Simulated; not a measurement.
Start from NaI in the rock salt structure (space group Fm-3m, No. 225).

```yaml
crystal:
  lattice:
    - [0.00000, 3.26452, 3.26452]
    - [3.26452, 0.00000, 3.26452]
    - [3.26452, 3.26452, 0.00000]
  atoms:
    - { symbol: I, position: [0.00000, 0.00000, 0.00000] }
    - { symbol: Na, position: [0.50000, 0.50000, 0.50000] }
```

Cartesian axes are those of the cell as printed.

Level of theory: PBE, PAW, cutoff 420 eV, no spin-orbit coupling.

Before the change:

| Quantity | Result |
|---|---|
| Pressure | 0.00 GPa |

Modification: compressive biaxial strain of 2.79 % in the plane normal to [110], as in epitaxy on a mismatched substrate; the out-of-plane cell vector and the atoms relax.

What does the calculation give for the out-of-plane strain after the change?

The out-of-plane strain amounts to +2.30 %.

What happens to the pressure?

The pressure (mean of the normal stresses, compression positive) goes from zero to 0.58 GPa.

Stability against distortions was not tested.
